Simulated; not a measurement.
```xyz
89
Lattice="7.8243 -0.0001 -0.0468 0.0004 7.8245 -0.0146 -2.1089 -2.0193 24.9464" Properties=species:S:1:pos:R:3 pbc="T T T"
Ge     3.9969     3.8767     4.4954
Ge     0.2692    -0.1136     4.7057
Si     3.9232    -0.0238     4.6387
Si     0.1797     3.7598     4.6365
B      4.4483     0.8949     0.8268
B     -0.0414     6.4208     0.9327
B      4.6886     5.5261     0.8010
B     -0.1822     1.8803     0.8700
Ge     5.9667     1.7429     2.0409
Ge     2.0418     5.7497     1.6346
Si     1.8692     1.8936     1.5556
Si     6.2070     5.9149     2.0578
Si     5.9795    -0.1114     3.5424
Si     2.0111     3.7601     3.0981
Si     2.1050    -0.0276     3.0408
Si     6.0542     3.8526     3.2301
Ge     4.0676     3.7137    10.3205
Ge     0.2082     0.0392     9.9324
Si     4.1595    -0.3137    10.1994
Si     0.0676     4.0180    10.1254
Si     3.9881     1.9466     5.9586
Si     0.1426     5.6897     6.0287
Si     4.0098     5.8210     5.9280
Si     0.2318     1.8745     6.0844
Ge     5.9853     1.8818     7.3179
Ge     2.1269     5.7494     7.4047
Si     2.1631     1.9381     7.4635
Si     5.9611     5.7583     7.2885
Si     5.9722    -0.1249     8.6639
Si     2.0924     3.8533     8.8886
Si     2.2715    -0.0666     8.7391
Si     5.9557     3.8519     8.7365
Si     4.0221     1.5338    11.6799
Si     0.0600     6.0534    11.4342
Si     4.1761     5.6268    11.8295
Si     0.1161     1.9975    11.3178
Ge     6.1495     2.3629    12.8626
Ge     2.0144     5.8941    12.8753
Si     1.8311     1.9997    12.9147
Si     6.2376     6.8788    12.9388
B      4.8763     0.5889    13.4280
B      2.3174     3.7630    13.7881
B      3.1604     0.5269    13.4562
B      5.2181     5.2588    13.6818
Mo    -1.3568     3.5170    15.1901
Mo     3.9292     4.3753    15.2471
Mo    -1.3290     0.8597    15.1471
Mo     3.8997     1.8214    15.2198
Mo    -1.2269     6.0638    15.3161
Mo     1.2033     2.6715    15.3461
Mo     3.9787    -0.8733    15.1783
Mo     1.4347     0.0702    14.9509
Mo     1.3242     5.2536    15.2857
Mo     5.2377     5.2588    17.4994
Mo     2.6236     6.1237    17.4408
Mo     5.2340     2.6449    17.4454
Mo     2.6110     3.5056    17.5309
Mo     5.2191     0.0436    17.4241
Mo     0.0031     4.3769    17.5482
Mo     2.6171     0.8928    17.4093
Mo    -0.0105     1.7494    17.4829
Mo     0.0390    -0.8139    17.5149
Mo     3.9214    -0.8251    19.7417
Mo     1.3384     0.0200    19.7498
Mo     3.9367     4.3900    19.7443
Mo     1.3256     5.2503    19.7787
Mo     3.9382     1.7679    19.7528
Mo    -1.2843     6.1383    19.7657
Mo     1.3402     2.6233    19.7536
Mo    -1.2875     3.5234    19.7622
Mo    -1.2791     0.9163    19.7742
Mo     2.6711     0.9084    22.0749
Mo     0.0448     1.7735    21.9717
Mo     2.6433    -1.7070    22.0697
Mo     0.0489    -0.8220    22.0456
Mo     2.6385     3.5233    22.0498
Mo     5.2607     0.0374    22.0066
Mo     0.0410     4.3782    21.9956
Mo     5.2561     5.2715    22.0238
Mo     5.2120     2.6556    22.0237
Mo     1.3346     2.6333    24.2941
Mo    -1.1758     3.5098    24.1919
Mo     1.2197     0.0617    24.2867
Mo    -1.2742     0.9403    24.2432
Mo     1.3774     5.2602    24.3659
Mo     3.9508     1.7950    24.3134
Mo    -1.2658    -1.7202    24.3285
Mo     3.9530    -0.7887    24.3130
Mo     3.9967     4.3793    24.3501
```

The first 44 atoms are the substrate (Si6Ge2), the rest the film (Mo).

Computed with PBE (plane waves to 420 eV, PAW). Scalar-relativistic, without spin–orbit coupling; the runs are not spin-polarised; PBE gaps are too small against experiment. Its k-point mesh 4×4×1, Fermi–Dirac width 0.05 eV.

Q: Describe the bonding at the interfaces and give the barriers.

A: A periodic stack without vacuum, bcc Mo (1 1 0) on Si0.75Ge0.25, ordered (0 0 1), B on 4 of 4 substrate sites at each interface (film strained to the substrate, started from cuts of the bulks and a machine-learned relaxation; slabs Ge10Si26B8 and Mo45, which can lie off the formulas): substrate slab Ge10Si26B8, film Mo45, surface cells [[-1, 1], [-1, -1]] and [[-4, -1], [-3, -3]], film strained by -4.7 and +1.1 %, outermost planes Si/Si and Mo/Mo as cut, which need not be the usual terminations and can put a slab off its formula.
- interface area = 61.2 Å²
- period = 24.93 Å
- heights between the nearest atoms of the two slabs at the two interfaces = 1.15 and 1.39 Å
- B–Mo contacts across the interfaces within 1.22 times the sum of covalent radii = 28, mean 2.36 Å
- Ge–Mo contacts across the interfaces within 1.22 times the sum of covalent radii = 10, mean 2.86 Å
- Mo–Si contacts across the interfaces within 1.22 times the sum of covalent radii = 10, mean 2.80 Å
- hole barrier (PBE) = 0.07 eV
- electron barrier (PBE) = 0.31 eV
